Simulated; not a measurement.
## Alloy series in HgS

Base system: HgS in the zinc blende structure (space group F-43m, No. 216; a = 5.876 Å).

The other end (x = 1) is AuS in the zinc blende structure (space group F-43m, No. 216; a hypothetical phase, not in the database extracts checked): 21.53 Å³/atom, gap zero; this end may not be an ambient phase.

Au replaces a fraction x of Hg; each row is one arrangement (x, atoms in the cell, starting space group or random), fully relaxed.

Computed with PBEsol, no SOC, earlier PAW set.

Candidates:
(a) x(Au) = 0.25, 8 atoms, Cm
(b) x(Au) = 0.5, 4 atoms, R3m
(c) x(Au) = 0.5, 4 atoms, P-4m2
(d) x(Au) = 0.333, 6 atoms, P3m1

Base values:

| Quantity | Value |
|---|---|
| Volume per atom | 25.36 Å³ |

Q: Order them by volume per atom, highest first.

A: (a) x(Au) = 0.25, 8 atoms, Cm (24.28 Å³), (d) x(Au) = 0.333, 6 atoms, P3m1 (23.89 Å³), (c) x(Au) = 0.5, 4 atoms, P-4m2 (23.34 Å³), (b) x(Au) = 0.5, 4 atoms, R3m (23.24 Å³)

Each cell is one ordered arrangement of few atoms, which overstates ordering effects compared with a random alloy. With Hg present, leaving out spin-orbit coupling can change the band edges. No phonon test of stability was made. All final runs are without spin polarisation. An odd electron count without spin: Hg3AuS4, AuS, HgAuS2 and Hg2AuS3. A zero or small gap of HgS can be the functional's error rather than a property of the material.
